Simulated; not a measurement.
Start from W in the bcc (W type) structure (space group Im-3m, No. 229; a = 3.184 Å; relaxed with 0.1 eV smearing). Axes: x, y, z lie along the cube axes.

Level of theory: PBE, PAW, cutoff 420 eV, scalar-relativistic without spin-orbit coupling.

One thing is altered: compressive biaxial strain of 3.00 % in the plane normal to [001], as in epitaxy on a mismatched substrate; the out-of-plane cell vector and the atoms relax.

Q: How does this affect the energy relative to the base?

A: The energy grows by 52 meV/atom.

Q: What happens to the out-of-plane strain?

A: The out-of-plane strain comes out as +2.65 %.

No phonon test of stability was made. All final runs are without spin polarisation.
